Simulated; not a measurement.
Base system: Cs$_{2}$AgBiBr$_{6}$ (space group Fm-3m, No. 225).

```yaml
crystal:
  lattice:
    - [0.00000, 5.73848, 5.73848]
    - [5.73848, 0.00000, 5.73848]
    - [5.73848, 5.73848, 0.00000]
  atoms:
    - { symbol: Cs, position: [0.25000, 0.25000, 0.25000] }
    - { symbol: Cs, position: [0.75000, 0.75000, 0.75000] }
    - { symbol: Ag, position: [0.50000, 0.50000, 0.50000] }
    - { symbol: Bi, position: [0.00000, 0.00000, 0.00000] }
    - { symbol: Br, position: [0.74863, 0.25137, 0.25137] }
    - { symbol: Br, position: [0.25137, 0.74863, 0.74863] }
    - { symbol: Br, position: [0.25137, 0.74863, 0.25137] }
    - { symbol: Br, position: [0.74863, 0.25137, 0.74863] }
    - { symbol: Br, position: [0.25137, 0.25137, 0.74863] }
    - { symbol: Br, position: [0.74863, 0.74863, 0.25137] }
```

Cartesian axes are those of the cell as printed.

All numbers come from PBE, PAW, 420 eV (no spin-orbit coupling).

Base values:

Shortest interatomic distance: 2.854 Å

Perturbation: the cell is stretched by 3.45 % along x with no lateral relaxation, atoms relaxed at fixed cell.

Problem. How does this affect the energy relative to the base and shortest interatomic distance?

Solution. The energy goes up by 3.5 meV/atom; the shortest interatomic distance decreases by 0.0140 Å, from 2.854 Å to 2.839 Å.

The cells carry an imposed strain or load. No phonon test of stability was made.
